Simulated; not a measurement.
Start from Rb in the bcc (W type) structure (space group Im-3m, No. 229; a = 5.675 Å; relaxed with 0.1 eV smearing).

Level of theory: PBE (plane waves to 420 eV, PAW, no SOC).

Strains are applied to the cell and any free atomic positions relax.

One change was made to it. Results:

The energy increases by 0.7 meV/atom; the pressure rises from 0.00 GPa to 0.08 GPa.

Task: Name the change that was made.
(A) isotropic strain −1.00 %
(B) isotropic strain +2.00 %
(C) isotropic strain −2.00 %

Result: A, isotropic strain −1.00 %. For comparison, the energy relative to the base in the other runs: isotropic strain −2.00 % gives +2.9 meV/atom; isotropic strain +2.00 % gives +2.8 meV/atom.

No phonon test of stability was made. The final runs are not spin-polarised.

The program is an electronic-structure code.
